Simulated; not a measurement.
HF on the (110) surface of silicon (H on every dangling bond; a constructed slab, bottom: 2 Si), one in a cell of 42 Å², energies for each. Energies are against HF(g), without zero-point or thermal terms; each row is named by its start (#2, #3: further inequivalent places of a kind).

All values below come from PBE with D3(BJ) dispersion (plane waves to 420 eV, PAW).

Model: 34-atom slab, 12.1 Å thick at the start with caps and adatoms under the adsorbate (thin: gaps and levels are the slab's own), 3x4x1 mesh, Fermi-Dirac 0.01 eV, dipole correction, 16 atoms held, the rest relaxed; each run with such symmetry as its start has; no spin, no spin-orbit, no U.

A negative adsorption energy means that the adsorbate is more stable on the surface than in its reference. Starts that drift may end in the same place. Heights count from the host atoms within 0.3 Å of the top one. Distances and bonds to host atoms are those of the F atom; the molecule's own H can lie closer to the surface.

```tsv
starting site	E_ads (eV)	height (Å)	nearest host atom (Å)	bonded to	change of the vacuum step (eV)	lateral drift (Å)
top H	-0.14	1.80	H 2.60	none within bonding distance	0.97	1.8
hollow H-H-H	-0.15	1.74	H 2.57	none within bonding distance	1.05	0.3
hollow H-H-H #2	-0.15	1.75	H 2.57	none within bonding distance	1.05	1.0
```
